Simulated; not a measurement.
A run: La2O3 with a change (La → Ba); the program, PBE, PAW, cutoff 420 eV, without spin-orbit coupling.

Input:

Input:
```yaml
crystal:
  lattice:
    - [4.3107428166, 0, 0]
    - [-2.1553714083, 3.7332127884, 0]
    - [0, 0, 6.5098915557]
  atoms:
    - { symbol: Ba, position: [0.3333333333, 0.6666666667, 0.2416348263], spin: 0 }
    - { symbol: Ba, position: [0.6666666667, 0.3333333333, 0.7583651737], spin: 0 }
    - { symbol: O, position: [0, 0, 0], spin: 0.7 }
    - { symbol: O, position: [0.3333333333, 0.6666666667, 0.6492286965], spin: 0.7 }
    - { symbol: O, position: [0.6666666667, 0.3333333333, 0.3507713035], spin: 0.7 }
basis: { ecutwfc: 420, ecutrho_ratio: 4, xc_grid: 2, fft_grid_basis: typed }
kpoints: { mp_grid: { grid: [13, 13, 7] } }
hamiltonian:
  xc: pbe
  dispersion: none
  pseudopotentials: { kind: paw }
magnetization: { spin_polarized: true }
scf: { occupations: { method: fermi_dirac, width: 0.05 } }
output: { forces: true, stress: true }
checkpoint: { write: state.ck, write_every: 1000 }
```

Output (explanatory and most iteration lines left out):

```
Pseudopotential: Ba, paw, valence charge 10
Pseudopotential: O, paw, valence charge 6
Crystal: 5 atoms, lattice volume = 104.763 Å³
Basis set: ecut = 420 eV, 2007 PW (Γ), exchange–correlation on 60×60×90 points (8 copies of the dense FFT grid, shifted against one another)
Bands: 26, of which v1, the nominal top of the filled ones, is band 19 counted from 1 (18 counted from 0)
Symmetry: 12 space group operations
Space group: P-3m1 (ITA 164), of the structure as read, at distance tolerance 4.7e-5 Å
k-points: 126 of 1183
Functional: x = pbe(κ = 0.804, μ = 0.2195149727645171), c = pbe(β = 0.06672455060314922)
SCF iter   1: F=—  HF=-13605.167296 eV  |F-HF|=—  |Δ(HF+E_count)|=         —  Δρ=5.78e-2 (↑4.30e-2 ↓5.78e-2)  dr2=1.16e1  dr2_m=2.99e-1  M=2.000 μB ∫|m|=2.150 μB  β_m=0.30  ethr=3.10e-3  ⟨swp⟩=11.0  Hψ=44735  notcnv=0
spin=Collinear: Kerker preconditioning applied to the charge; magnetization (m = ρ↑ − ρ↓) channel mixes plain (no charge-response kernel on spin).
SCF iter   2: F=—  HF=-13603.710954 eV  |F-HF|=—  |Δ(HF+E_count)|=    1.46e0  Δρ=3.85e-2 (↑1.87e-2 ↓3.85e-2)  dr2=4.67e0  dr2_m=1.80e-1  M=2.000 μB ∫|m|=2.128 μB  β_m=0.30  ethr=3.10e-3  ⟨swp⟩=3.3  Hψ=15460  notcnv=0  defer=317
spin-set hold released at iteration 2 (site moments show no strong build)
SCF 1 converged in 13 iterations: F = -13603.069582 eV  dr2 = 4.02e-8
SCF converged after 13 iterations
Magnetization: 2.0000 μB (20.0000 up, 18.0000 down)
Absolute magnetization: 2.1149 μB (∫|ρ↑−ρ↓|, with the PAW one-centre terms)
Free energy (F): -13603.069582 eV
Internal energy: -13603.013448 eV  (E = F + TS)
E sigma→0 (E₀):  -13603.041515 eV
Entropy (-TS):   -0.056134 eV (-11.227 meV/atom)
Fermi energy:    6.006773 eV
--- Forces (eV/Å), atoms counted from 1 ---
  atom   1  Ba     0.00000000    -0.00000000    -0.00110778
  atom   2  Ba     0.00000000     0.00000000     0.00110778
  atom   3  O      0.00000000    -0.00000000     0.00000000
  atom   4  O     -0.00000000    -0.00000000     0.00057601
  atom   5  O     -0.00000000     0.00000000    -0.00057601
--- Stress (GPa, compression-positive) ---
        0.000076       0.000000       0.000000
        0.000000       0.000076       0.000000
        0.000000       0.000000       0.001730
  P = ⅓ Tr σ = 0.0006 GPa (0.006 kbar)
```

The magnetic state is the one reached from the starting moments; lower states were not searched for. A substituted structure can be a hypothetical phase: it was relaxed in the symmetry of its start and not tested for stability.
